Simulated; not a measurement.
A structure of tetragonal HfO2 (1 1 0) on alpha quartz (1 0 0) (film strained to the substrate, started from cuts of the bulks and a machine-learned relaxation; slabs Si7O18 and Hf10O16, which can lie off the formulas) off equilibrium:

```
CELL_PARAMETERS angstrom
      5.50951     0.00000     0.01113
      0.00000     5.02113     0.02007
     -1.77828    -0.73746    24.07182
ATOMIC_POSITIONS crystal
  Si 0.34779 0.95801 0.09159
  O  0.21500 0.12563 0.13972
  O  0.92433 0.30001 0.01518
  O  0.44953 0.15628 0.04429
  O  0.15127 0.79147 0.04845
  O  0.81363 0.37599 0.16779
  O  0.54853 0.76114 0.12199
  Si 0.38107 0.45549 0.27448
  Si 0.02360 0.16237 0.18724
  Si 0.68793 0.66321 0.17956
  O  0.27206 0.64793 0.32223
  O  0.89756 0.87974 0.20005
  O  0.49931 0.63581 0.22837
  O  0.16568 0.26856 0.24520
  O  0.86033 0.88605 0.34357
  O  0.58770 0.26935 0.30509
  Si 0.43256 0.95826 0.45548
  Si 0.06895 0.68245 0.36753
  Si 0.74309 0.17175 0.36017
  O  0.35333 0.17215 0.50495
  O  0.95076 0.39388 0.37993
  O  0.57135 0.12759 0.41132
  O  0.18636 0.81770 0.42573
  O  0.86092 0.23167 0.52549
  O  0.58333 0.71926 0.48588
  Hf 0.61055 0.47345 0.54753
  Hf 0.12928 0.04414 0.56704
  Hf 0.67831 0.97714 0.65379
  Hf 0.18074 0.54305 0.66111
  O  0.86155 0.73636 0.59558
  O  0.35216 0.73077 0.59493
  O  0.97939 0.22076 0.63206
  O  0.44252 0.24579 0.61270
  Hf 0.60854 0.52499 0.76844
  Hf 0.04362 0.08018 0.76888
  O  0.74643 0.23595 0.72052
  O  0.27406 0.31470 0.72933
  O  0.96919 0.78395 0.70663
  O  0.47753 0.74842 0.70196
  Hf 0.56638 0.04805 0.87455
  Hf 0.14940 0.55753 0.88053
  O  0.72409 0.89078 0.80898
  O  0.22775 0.89639 0.83508
  O  0.94688 0.42100 0.81074
  O  0.44256 0.39376 0.83541
  Hf 0.69667 0.50334 0.96909
  Hf 0.16356 0.05219 0.98699
  O  0.84716 0.28798 0.90835
  O  0.36698 0.30620 0.93532
  O  0.93548 0.77179 0.93605
  O  0.43860 0.80024 0.93335
```

Method: PBE (plane waves to 420 eV, PAW). Scalar-relativistic, without spin–orbit coupling; the runs are not spin-polarised. Its k-point mesh 4×5×1, Fermi–Dirac width 0.05 eV.

**Question.** What forces act on the atoms (eV/Å, in the order given), and what is the pressure?

**Answer.** 
| atom | Fx | Fy | Fz |
|---|---|---|---|
| Si1 | -0.128 | 0.119 | -0.194 |
| O2 | 0.037 | 0.057 | 0.119 |
| O3 | -0.113 | 0.107 | 0.248 |
| O4 | -0.057 | -0.164 | 0.183 |
| O5 | 0.213 | 0.073 | 0.332 |
| O6 | -0.023 | 0.002 | -0.042 |
| O7 | 0.028 | -0.019 | -0.137 |
| Si8 | -0.019 | 0.090 | -0.019 |
| Si9 | -0.026 | 0.029 | 0.013 |
| Si10 | 0.104 | -0.045 | 0.070 |
| O11 | -0.022 | 0.077 | 0.057 |
| O12 | -0.003 | -0.002 | 0.018 |
| O13 | 0.021 | 0.076 | -0.068 |
| O14 | 0.000 | 0.001 | 0.033 |
| O15 | -0.009 | 0.038 | -0.048 |
| O16 | 0.027 | -0.060 | -0.044 |
| Si17 | -0.037 | 0.150 | -0.126 |
| Si18 | -0.049 | -0.046 | -0.046 |
| Si19 | 0.062 | -0.010 | -0.035 |
| O20 | -0.061 | -0.090 | -0.022 |
| O21 | -0.008 | 0.016 | -0.015 |
| O22 | -0.002 | 0.034 | -0.037 |
| O23 | 0.069 | 0.004 | 0.076 |
| O24 | 0.055 | -0.082 | -0.297 |
| O25 | 0.069 | 0.059 | -0.143 |
| Hf26 | 0.098 | -0.068 | -0.017 |
| Hf27 | -0.287 | -0.082 | 0.027 |
| Hf28 | -0.129 | -0.194 | -0.194 |
| Hf29 | -0.016 | -0.022 | 0.090 |
| O30 | 0.237 | 0.088 | -0.001 |
| O31 | 0.048 | 0.033 | -0.068 |
| O32 | 0.083 | -0.008 | -0.025 |
| O33 | -0.045 | 0.122 | -0.008 |
| Hf34 | -0.069 | -0.025 | 0.034 |
| Hf35 | 0.071 | 0.084 | 0.041 |
| O36 | 0.034 | -0.068 | -0.142 |
| O37 | 0.127 | 0.037 | -0.027 |
| O38 | -0.033 | 0.056 | 0.127 |
| O39 | 0.033 | 0.050 | 0.137 |
| Hf40 | 0.054 | -0.132 | -0.041 |
| Hf41 | -0.216 | -0.064 | 0.179 |
| O42 | 0.029 | -0.062 | -0.006 |
| O43 | -0.001 | -0.021 | -0.102 |
| O44 | -0.105 | -0.075 | -0.067 |
| O45 | 0.014 | 0.026 | -0.044 |
| Hf46 | 0.342 | -0.321 | -0.022 |
| Hf47 | -0.196 | 0.162 | -0.278 |
| O48 | -0.014 | 0.083 | 0.127 |
| O49 | -0.052 | -0.011 | 0.178 |
| O50 | -0.075 | 0.057 | 0.145 |
| O51 | -0.060 | -0.061 | 0.081 |

Pressure: 1.07 GPa.
